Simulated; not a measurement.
## Short convergence ladders for ZrV2Ga4 (I4mm, 7 atoms in the cell)

```
CELL_PARAMETERS angstrom
     -3.20125     3.20125     2.56844
      3.20125    -3.20125     2.56844
      3.20125     3.20125    -2.56844
ATOMIC_POSITIONS crystal
  Zr 0.00973 0.00973 0.00000
  V  0.75000 0.25000 0.50000
  V  0.25000 0.75000 0.50000
  Ga 0.30306 0.30306 0.60612
  Ga 0.69694 0.69694 0.39388
  Ga 0.30306 0.69694 0.00000
  Ga 0.69694 0.30306 0.00000
```

Base method: PBEsol, default PAW files made with PBE (plane waves).

Base settings: basis.ecutwfc = 420 eV; kpoints.mp_grid.grid = 6 6 6; hamiltonian.xc = pbesol; hamiltonian.pseudopotentials = {kind: paw} (the program's default PAW files); scf.occupations.method = fermi_dirac; scf.occupations.width = 0.1 eV.

The count of work is k-points × plane waves × bands × iterations; it is no time. Core times come from one kind of shared machine, to one figure; runs under 30 s give none.

**Shifted k-point meshes**

In this ladder: kpoints.mp_grid.shift = 0.5 0.5 0.5.

Only quantities that move along the ladder and can be compared are tabulated.

```tsv
kpoints.mp_grid.grid	free energy less the last step's (meV/atom)	pressure (GPa)	largest difference of a force vector from the last step's (eV/Å)	count of work / last	core time / last (rough)
2 2 2	107.33	0.96	0.430	0.0087	–
4 4 4	4.86	-0.18	0.006	0.028	–
6 6 6	0.63	-0.33	0.008	0.081	–
8 8 8	0.03	-0.36	0.002	0.16	0.2
10 10 10	0.03	-0.36	0.000	0.29	0.3
16 16 16	0.00	-0.36	0.000	1.0	1
```

Coarsest kpoints.mp_grid.grid that holds the free energy within 1 meV/atom of the last step, with all finer ones: 6 6 6, at 0.081 of the last step's count of work; the step before is off by 4.9 meV/atom.

Coarsest kpoints.mp_grid.grid that holds the forces within 0.005 eV/Å of the last step, with all finer ones: 8 8 8, at 0.16 of the last step's count of work and about 0.2 of the last step's time; the step before is off by 0.008 eV/Å.

Coarsest kpoints.mp_grid.grid that holds the pressure within 0.05 GPa of the last step, with all finer ones: 6 6 6, at 0.081 of the last step's count of work; the step before is off by 0.18 GPa.

**The width of Fermi-Dirac smearing**

In this ladder: kpoints.mp_grid.grid = 10 10 10.

Narrow widths need finer meshes than wide ones, so the last steps can hold mesh noise.

Only quantities that move along the ladder and can be compared are tabulated; pressure and forces are left out, as mesh noise rules them at narrow widths.

| scf.occupations.width | free energy less the last step's (meV/atom) | energy extrapolated to zero width less the last step's (meV/atom) |
|---|---|---|
| 1 eV | -1077.44 | -1.61 |
| 0.5 eV | -245.69 | 25.37 |
| 0.3 eV | -72.94 | 11.65 |
| 0.1 eV | 0.00 | 0.00 |

Widest scf.occupations.width that holds the free energy within 5 meV/atom: not settled: the last two steps still differ by 73 meV/atom, over half the tolerance, so the ladder does not show it.

Widest scf.occupations.width that holds the energy extrapolated to zero width within 2 meV/atom: not settled: the last two steps still differ by 12 meV/atom, over half the tolerance, so the ladder does not show it.

The extrapolation to zero width removes most of the smearing's effect on the energy.

**The mesh under tetrahedron occupations**

In this ladder: scf.occupations.method = tetrahedron; scf.occupations.width = default.

Only quantities that move along the ladder and can be compared are tabulated.

| kpoints.mp_grid.grid | free energy less the last step's (meV/atom) | largest difference of a force vector from the last step's (eV/Å) | count of work / last | core time / last (rough) |
|---|---|---|---|---|
| 4 4 4 | 2.47 | 0.004 | 0.024 | – |
| 5 5 5 | 2.25 | 0.076 | 0.033 | – |
| 7 7 7 | -0.17 | 0.017 | 0.073 | – |
| 10 10 10 | 0.33 | 0.010 | 0.19 | 0.2 |
| 15 15 15 | 0.05 | 0.004 | 0.52 | 0.5 |
| 19 19 19 | 0.00 | 0.000 | 1.0 | 1 |

Coarsest kpoints.mp_grid.grid that holds the free energy within 1 meV/atom of the last step, with all finer ones: 7 7 7, at 0.073 of the last step's count of work; the step before is off by 2.3 meV/atom.

Two neighbours can agree and both be off: 4 4 4 and 5 5 5 differ by 0.22 meV/atom in the free energy, yet lie about 2.3 meV/atom from the last step.

On the base run: the starting cell comes from a database of computed structures (which also holds hypothetical and non-ambient phases and stackings), without a prior relaxation at this level. Its lattice was rescaled by up to half a per cent. One atom was moved a little off its site on purpose. Spin polarisation is off. The program's pressure includes its estimate of the finite-basis (Pulay) stress.

Left out of this page: 2 runs of the series outside the window shown, repeating another row's setting, or not comparable.

Keys are those of the program.
